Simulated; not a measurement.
Base system: MgS in the rock salt structure (space group Fm-3m, No. 225; a = 5.1820 Å).

The change: full substitution Mg → Ca, then cell and atoms are relaxed.

Levels (PAW): PBEsol (420 eV, without spin-orbit coupling); PBEsol+SOC (420 eV, spin-orbit coupling included).

The geometry is relaxed with PBEsol.

| Quantity | Result |
|---|---|
| PBEsol band gap | 2.16 eV |
| PBEsol gap character | indirect, Γ → X |
| PBEsol valence-band top at Γ | 0.00, 0.00, 0.00 eV |

With PBEsol+SOC at the same geometry, the hole mass (degenerate bands, along [100]) comes out as 0.29, 1.1 mₑ (at Γ); the band gap shrinks by 0.03 eV (2.16 eV → 2.13 eV); the gap character is still indirect, Γ → X; the valence-band top at Γ (three highest Kramers pairs, from the VBM) changes from 0.00, 0.00, 0.00 eV to 0.00, 0.00, -0.10 eV. The threefold valence maximum splits by Δso ≈ 0.10 eV.

Single points use the geometry relaxed with PBEsol. Differences between runs with and without spin-orbit coupling are approximate. Effective masses come from finite differences of ±0.01 Å⁻¹. No phonon test of stability was made.
